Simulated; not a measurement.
Structures of equal composition on the (0001) surface of hcp Ti: (√3x√3)R30°, one Ti adatom; one added row of Ti in 3. The slabs share one bottom face, and each structure is named by its start. These are constructed structures in small cells; real faces may alloy, dewet or reconstruct in larger ones, and not all known structures of the face are among them. Slabs of about 12 Å with all that they carry, Fermi-Dirac smearing of 0.1 eV. Bottom of the slabs: a bare face, its two planes held. Relaxed from the named starts with such symmetry as they have, on meshes of like density; energies extrapolated to zero smearing; no spin-orbit coupling, no U. Spin-polarised runs, if any, are marked in brackets, and their order is one that fits the cell; the others ran without spin. The cells differ, so small differences also carry the error of unlike k-meshes.

Computed with PBE (plane waves to 420 eV, PAW).

Problem. Put the candidates in order of energy per 1x1 cell, lowest first, for PBE.

Solution. one added row of Ti in 3 (0.00 eV (1 Ti–Ti bonds formed)), (√3x√3)R30°, one Ti adatom (0.24 eV)
